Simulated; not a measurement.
Levels about the gap of amorphous Si30N40B (71 atoms in a cell of 825 Å³, 2.85 g/cm³; zone centre alone, so wide bands show as single levels with stretches between that a denser mesh fills), at the geometry that PBE relaxed, where it gives 0.1 GPa on a denser mesh. The participation number counts the atoms over which a state spreads; weights are charges in smoothed Voronoi cells. The levels come from a single point, so bond lengths are those of that geometry. Method of the levels: PBE, scalar-relativistic without spin-orbit coupling. Sampling: the zone centre alone; Fermi-Dirac width 0.02 eV; collinear spin, started from a total moment of 1 μB (at the end a net moment of 1.0 μB). The usual formal charges leave 3 electrons over, so the level spacing at the Fermi energy parts defect or band states and needn't be the band gap. In the spin-polarised cell the level spacing at the Fermi energy can part levels of unlike spin. At PBE the levels at the filled edge of the gap are localised (band-tail or defect states), and the nearest spread-out levels lie 2.9 eV apart at the zone centre. The spacing of 0.41 eV at the Fermi energy, between the highest filled and the lowest empty level, is a value of this cell at the zone centre alone.

A CHGNet melt-quench gave the starting glass, which DFT then relaxed. N atoms were pushed apart under 1.9 Å during the dynamics, to hinder bonds among them. The hot cell started wider than the set density and was brought back towards it in steps. It is the lowest in DFT energy of 2 quenches. It is a model cell: composition and starting density were chosen by hand, and all elements were melted together. No dispersion term was used. Its density started from a set value of 2.93 and ended at 2.85 g/cm³. Cooling (nominally 380 K/ps over its main leg) ran many orders faster than in experiment, which tends to leave more defects and strain. One small periodic cell is one sample of the glass; other quenches scatter about these values. The volume was free in the relaxation, at fixed shape. Stress components on the final sampling reach 4.3 GPa. On a 2×2×2 Γ-centred mesh force components of up to 0.13 eV/Å stay, since the relaxation ran on the zone centre alone.

```json
[
 {"E - E(highest filled), eV": "-2.79", "filling": "filled", "spin": "up", "participation number": "12.3", "largest on": "N, 3 neighbours", "weight N": "0.83", "weight Si": "0.16", "weight B": "0.01"},
 {"E - E(highest filled), eV": "-2.74", "filling": "filled", "spin": "dn", "participation number": "11.1", "largest on": "N, 3 neighbours", "weight N": "0.83", "weight Si": "0.16", "weight B": "0.01"},
 {"E - E(highest filled), eV": "-2.49", "filling": "filled", "spin": "up", "participation number": "17.0", "largest on": "N, 3 neighbours", "weight N": "0.84", "weight Si": "0.15", "weight B": "0.01"},
 {"E - E(highest filled), eV": "-2.46", "filling": "filled", "spin": "dn", "participation number": "12.2", "largest on": "N, 3 neighbours", "weight N": "0.87", "weight Si": "0.12", "weight B": "0.01"},
 {"E - E(highest filled), eV": "-2.41", "filling": "filled", "spin": "up", "participation number": "11.5", "largest on": "N, 3 neighbours", "weight N": "0.83", "weight Si": "0.16", "weight B": "0.01"},
 {"E - E(highest filled), eV": "-2.33", "filling": "filled", "spin": "dn", "participation number": "7.6", "largest on": "N, 3 neighbours", "weight N": "0.73", "weight Si": "0.26", "weight B": "0.00"},
 {"E - E(highest filled), eV": "0.00", "filling": "filled", "spin": "up", "participation number": "8.5", "largest on": "Si, 4 neighbours", "weight N": "0.38", "weight Si": "0.62", "weight B": "0.00"},
 {"E - E(highest filled), eV": "0.41", "filling": "empty", "spin": "dn", "participation number": "41.1", "largest on": "Si, 4 neighbours", "weight N": "0.50", "weight Si": "0.50", "weight B": "0.00"},
 {"E - E(highest filled), eV": "0.42", "filling": "empty", "spin": "up", "participation number": "41.6", "largest on": "Si, 4 neighbours", "weight N": "0.50", "weight Si": "0.49", "weight B": "0.00"},
 {"E - E(highest filled), eV": "0.73", "filling": "empty", "spin": "dn", "participation number": "14.0", "largest on": "Si, 4 neighbours", "weight N": "0.40", "weight Si": "0.60", "weight B": "0.00"},
 {"E - E(highest filled), eV": "0.97", "filling": "empty", "spin": "up", "participation number": "25.6", "largest on": "Si, 4 neighbours", "weight N": "0.45", "weight Si": "0.54", "weight B": "0.00"},
 {"E - E(highest filled), eV": "1.00", "filling": "empty", "spin": "dn", "participation number": "26.9", "largest on": "Si, 5 neighbours", "weight N": "0.46", "weight Si": "0.54", "weight B": "0.00"},
 {"E - E(highest filled), eV": "1.11", "filling": "empty", "spin": "up", "participation number": "24.4", "largest on": "Si, 5 neighbours", "weight N": "0.44", "weight Si": "0.55", "weight B": "0.01"},
 {"E - E(highest filled), eV": "1.14", "filling": "empty", "spin": "dn", "participation number": "34.3", "largest on": "Si, 5 neighbours", "weight N": "0.44", "weight Si": "0.55", "weight B": "0.01"}
]
```

Most localised among these is the filled level at -2.33 eV, on a N atom, which has 3 neighbours (Si 1.67 Å, Si 1.73 Å, Si 1.83 Å).
